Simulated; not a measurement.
# Response to strain in Fe3Pt

Take Fe3Pt in the Cu3Au type structure (space group Pm-3m, No. 221; a = 3.6692 Å; ferromagnetic; relaxed with 0.1 eV smearing) as the base. Axes: x, y, z lie along the cube axes.

Strains are applied to the cell and any free atomic positions relax; under biaxial strain the out-of-plane vector relaxes too.

Method: PBEsol, PAW, cutoff 420 eV, scalar-relativistic without spin-orbit coupling.

Notes on the quantities. pressure: mean of the normal stresses, compression positive; energy relative to the base: free energy F.

| variant | largest site moment | pressure | volume per atom | energy relative to the base | space group |
|---|---|---|---|---|---|
| base | 2.55 μB | 0.0 GPa | 12.35 Å³ | 0 meV/atom | Pm-3m (No. 221) |
| biaxial strain +2.56 %, plane normal [001], relaxed out of plane | 2.63 μB | -1.2 GPa | 12.49 Å³ | +4.5 meV/atom | P4/mmm (No. 123) |
| biaxial strain −4.17 %, plane normal [111], relaxed out of plane | 2.08 μB | 12.3 GPa | 11.51 Å³ | [?] | R-3m (No. 166) |
| isotropic strain +0.91 % | 2.65 μB | -4.5 GPa | 12.69 Å³ | +4.9 meV/atom | Pm-3m (No. 221) |
| uniaxial strain ε_xx = +2.90 % | 2.66 μB | -4.6 GPa | 12.71 Å³ | [?] | P4/mmm (No. 123) |
| uniaxial strain ε_yy = −2.00 % | 2.46 μB | 3.5 GPa | 12.10 Å³ | +3.3 meV/atom | P4/mmm (No. 123) |

Problem. Fill in the withheld entries from the trend.

Solution. 
- biaxial strain −4.17 %, plane normal [111], relaxed out of plane, energy relative to the base: +55 meV/atom
- uniaxial strain ε_xx = +2.90 %, energy relative to the base: +6.3 meV/atom

The magnetic state is the one reached from the starting moments; the real material's order can differ, and small cells can't hold many antiferromagnetic ones. Whether these cells are dynamically stable was not tested.
